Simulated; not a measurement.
Al vacancy + 3 H in wurtzite AlN: one set of geometries, relaxed with PBE, evaluated (PAW, plane waves to 420 eV, 500 eV under r2SCAN) with PBE, r2SCAN.

Cell and caveats: 96-site cell; 2×2×2 shifted k-points; start: the Al site; 3 H on the vacancy's neighbours; charged states image-corrected; not converged in cell size; relaxed from one start, so a lower configuration may exist; flagged in the runs: a host whose relaxation on this sampling wasn't shown to rest, a strain field that reaches the edge of the cell.

| quantity | PBE | r2SCAN |
|---|---|---|
| host gap (eV) | 4.03 | 4.67 |
| ε(+1/0) above the VBM (eV) | 0.13 | 0.41 |
| largest moment on one atom at charge +1 (μB) | 0.46 | 0.54 |
| neutral formation energy against fcc Al, H2 molecule in a box (eV) | 2.33 | 2.60 |

PBE narrows the gap by 0.64 eV against r2SCAN and puts the one level found, ε(+1/0), 0.28 eV closer to the valence-band maximum.

The program is an electronic-structure code.
